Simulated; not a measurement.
```yaml
crystal:
  lattice:
    - [2.88014, 0.00000, 0.00000]
    - [0.00000, 4.98820, 0.00000]
    - [0.00000, 0.00000, 12.87817]
  atoms:
    - { symbol: V, position: [0.00000, 0.33341, 0.08185] }
    - { symbol: V, position: [0.50000, 0.83341, 0.08185] }
    - { symbol: Cr, position: [0.50000, 0.16658, 0.91325] }
    - { symbol: Cr, position: [0.00000, 0.66658, 0.91325] }
    - { symbol: Cr, position: [0.50000, 0.16658, 0.58675] }
    - { symbol: Cr, position: [0.00000, 0.66658, 0.58675] }
    - { symbol: V, position: [0.00000, 0.33341, 0.41815] }
    - { symbol: V, position: [0.50000, 0.83341, 0.41815] }
    - { symbol: Al, position: [0.00000, 0.33339, 0.75000] }
    - { symbol: Al, position: [0.50000, 0.83339, 0.75000] }
    - { symbol: Al, position: [0.50000, 0.16661, 0.25000] }
    - { symbol: Al, position: [0.00000, 0.66661, 0.25000] }
    - { symbol: C, position: [0.00000, 0.00002, 0.99385] }
    - { symbol: C, position: [0.50000, 0.50002, 0.99385] }
    - { symbol: C, position: [0.00000, 0.00002, 0.50615] }
    - { symbol: C, position: [0.50000, 0.50002, 0.50615] }
```

The mixing enthalpy is taken against the end members in the 211 MAX phase type (which need not be the stable form of AlV2C and AlCr2C), relaxed in the same cell and mesh.

Method: PBE (plane waves to 420 eV, PAW). No spin–orbit coupling; the runs are not spin-polarised. Its k-point mesh 10×6×3, Fermi–Dirac width 0.05 eV.

Problem. Give the composition and order of this alloy cell, and its volume, bond lengths and mixing enthalpy.

Solution. A 16-atom cell of (V,Cr)2AlC started in the 211 MAX phase structure, site fractions V 0.500, Cr 0.500, short-range order +0.33 in the first shell of the mixed sites (0 is random, a negative value favours unlike neighbours), space group P-6m2 at the end, an ordered arrangement that its symmetry holds.
- volume per atom: 11.56 Å³
- C–V bonds: 2.012 Å on average, from 2.012 to 2.012 (12)
- Al–V bonds: 2.730 Å on average, from 2.730 to 2.730 (12)
- C–Cr bonds: 1.960 Å on average, from 1.960 to 1.961 (12)
- Al–Cr bonds: 2.680 Å on average, from 2.680 to 2.681 (12)
- mixing enthalpy per site of the mixed sublattice: 7 meV
- departure of the mean lattice parameter from Vegard's line: under 0.15 %, inside the noise of the relaxations
